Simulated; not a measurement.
Where the default PAW files enter, the runs use the earlier of the program's two default sets.

Data:

```xyz
3
Lattice="3.5993 0.0000 0.0000 -1.7996 3.1171 0.0000 1.7996 1.0390 2.9388" Properties=species:S:1:pos:R:3 pbc="T T T"
Zr     0.0000     0.0000     0.0000
O      1.7996     3.1171     2.2041
O      1.7996     1.0390     0.7347
```

Space group of this cell: Fm-3m, fluorite. The cell is taken as given.

The current runs along the normal of the first two printed vectors, the (111) plane. All runs by the program, plane waves and PAW, without spin-orbit coupling; the base is r2SCAN.

```json
[
 {"run": "base", "mean pressure (GPa)": "-0.2", "gap (eV)": "3.88", "mid-gap κ (1/Å)": "0.440"},
 {"run": "all lengths scaled by 0.98", "mean pressure (GPa)": "17.4", "gap (eV)": "4.07", "mid-gap κ (1/Å)": "0.437"},
 {"run": "all lengths scaled by 1.02", "mean pressure (GPa)": "-13.6", "gap (eV)": "(withheld)", "mid-gap κ (1/Å)": "(withheld)"},
 {"run": "lda in place of r2scan", "mean pressure (GPa)": "-9.4", "gap (eV)": "3.25", "mid-gap κ (1/Å)": "0.393"},
 {"run": "lengths across the current scaled by 0.98, ions clamped", "mean pressure (GPa)": "11.2", "gap (eV)": "4.01", "mid-gap κ (1/Å)": "0.447"},
 {"run": "lengths across the current scaled by 1.02, ions clamped", "mean pressure (GPa)": "-9.4", "gap (eV)": "(withheld)", "mid-gap κ (1/Å)": "(withheld)"},
 {"run": "lengths along the current scaled by 0.97, ions clamped", "mean pressure (GPa)": "8.5", "gap (eV)": "3.99", "mid-gap κ (1/Å)": "0.428"},
 {"run": "lengths along the current scaled by 1.03, ions clamped", "mean pressure (GPa)": "-7.0", "gap (eV)": "(withheld)", "mid-gap κ (1/Å)": "(withheld)"},
 {"run": "pbesol in place of r2scan", "mean pressure (GPa)": "-3.8", "gap (eV)": "3.29", "mid-gap κ (1/Å)": "0.396"}
]
```

Question: Some entries are withheld; supply them.

Answer: 
- all lengths scaled by 1.02, gap (eV): 3.69
- all lengths scaled by 1.02, mid-gap κ (1/Å): 0.441
- lengths across the current scaled by 1.02, ions clamped, gap (eV): 3.76
- lengths across the current scaled by 1.02, ions clamped, mid-gap κ (1/Å): 0.434
- lengths along the current scaled by 1.03, ions clamped, gap (eV): 3.80
- lengths along the current scaled by 1.03, ions clamped, mid-gap κ (1/Å): 0.444
